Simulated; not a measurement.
# Response to strain in Ba

Base system: Ba in the bcc (W type) structure (space group Im-3m, No. 229; a = 5.0241 Å; relaxed with 0.1 eV smearing).

Strains are applied to the cell and any free atomic positions relax.

Calculations: unnamed code, PBE, PAW, cutoff 420 eV, scalar-relativistic without spin-orbit coupling.

Notes on the quantities. energy relative to the base: free energy F.

| case | energy relative to the base | volume per atom | pressure |
|---|---|---|---|
| base | 0 meV/atom | 63.41 Å³ | 0.0 GPa |
| isotropic strain −2.50 % | +10 meV/atom | 58.77 Å³ | 0.7 GPa |
| isotropic strain −2.00 % | ? | 59.68 Å³ | ? |
| isotropic strain −1.50 % | +3.6 meV/atom | 60.60 Å³ | 0.4 GPa |
| isotropic strain −1.00 % | +1.6 meV/atom | 61.53 Å³ | 0.3 GPa |
| isotropic strain −0.50 % | +0.4 meV/atom | 62.46 Å³ | 0.1 GPa |
| isotropic strain +0.50 % | +0.4 meV/atom | 64.37 Å³ | -0.1 GPa |
| isotropic strain +1.00 % | +1.5 meV/atom | 65.33 Å³ | -0.2 GPa |
| isotropic strain +1.50 % | +3.4 meV/atom | 66.31 Å³ | -0.4 GPa |
| isotropic strain +3.00 % | +13 meV/atom | 69.29 Å³ | -0.7 GPa |

Task: Some entries are withheld; estimate them.

Result: 
- isotropic strain −2.00 %, energy relative to the base: +6.4 meV/atom
- isotropic strain −2.00 %, pressure: 0.6 GPa

Stability against distortions was not tested.
